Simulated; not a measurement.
Starting structure for the (20-23) surface of hcp Sc in its 1x1 cell, outermost plane spacing 0.18 Å in the ideal cut.

```yaml
crystal:
  lattice:
    - [3.31984, 0.00000, 0.00000]
    - [-1.65992, 13.45792, 0.00000]
    - [0.00000, 0.00000, 26.50000]
  atoms:
    - { symbol: Sc, position: [0.51401, 0.02802, 0.30915] }
    - { symbol: Sc, position: [0.63330, 0.26661, 0.31609] }
    - { symbol: Sc, position: [0.22978, 0.45956, 0.35079] }
    - { symbol: Sc, position: [0.34907, 0.69815, 0.35773] }
    - { symbol: Sc, position: [0.94555, 0.89110, 0.39243] }
    - { symbol: Sc, position: [0.06484, 0.12969, 0.39937] }
    - { symbol: Sc, position: [0.66132, 0.32264, 0.43407] }
    - { symbol: Sc, position: [0.78061, 0.56123, 0.44101] }
    - { symbol: Sc, position: [0.37709, 0.75418, 0.47571] }
    - { symbol: Sc, position: [0.49638, 0.99277, 0.48265] }
    - { symbol: Sc, position: [0.09286, 0.18572, 0.51735] }
    - { symbol: Sc, position: [0.21215, 0.42431, 0.52429] }
    - { symbol: Sc, position: [0.80863, 0.61726, 0.55899] }
    - { symbol: Sc, position: [0.92793, 0.85585, 0.56593] }
    - { symbol: Sc, position: [0.52440, 0.04880, 0.60063] }
    - { symbol: Sc, position: [0.64370, 0.28739, 0.60757] }
    - { symbol: Sc, position: [0.24017, 0.48034, 0.64227] }
    - { symbol: Sc, position: [0.35947, 0.71893, 0.64921] }
    - { symbol: Sc, position: [0.95594, 0.91188, 0.68391] }
    - { symbol: Sc, position: [0.07524, 0.15047, 0.69085] }
```

Level of theory: PBE (plane waves to 420 eV, PAW).

Model: 20-atom slab, 10.1 Å thick at the start (thin: gaps and levels are the slab's own), 11x3x1 mesh, Fermi-Dirac 0.1 eV, dipole correction, all atoms relaxed; held to the part of the start's symmetry that mesh and held atoms allow; no spin, no spin-orbit, no U.

Which atoms move most when this structure relaxes, how far, and what energy is gained?

the energy falls by 0.37 eV. Moves over a fifth of the largest (Å, atoms counted from 1):

```
atom    Δx     Δy     Δz
----  ----  -----  -----
Sc1   0.00  -0.45   0.28
Sc20  0.00   0.45  -0.28
Sc5   0.00  -0.04   0.29
Sc16  0.00   0.04  -0.29
Sc2   0.00  -0.23   0.06
Sc19  0.00   0.23  -0.06
Sc4   0.00   0.14   0.04
Sc8   0.00   0.01  -0.14
Sc13  0.00  -0.01   0.14
Sc17  0.00  -0.14  -0.04
Sc6   0.00  -0.11  -0.05
Sc9   0.00  -0.08   0.08
Sc12  0.00   0.08  -0.08
Sc15  0.00   0.11   0.05
Sc7   0.00  -0.02  -0.11
Sc10  0.00   0.00   0.11
Sc11  0.00   0.00  -0.11
Sc14  0.00   0.02   0.11
```

Path of the relaxation:

| step | E − E_final (eV) | largest force component (eV/Å) |
|---|---|---|
| 1 | 0.369 | 0.490 |
| 2 | 0.089 | 0.168 |
| 3 | 0.024 | 0.123 |
| 4 | 0.001 | 0.040 |
| 5 | 0.000 | 0.014 |
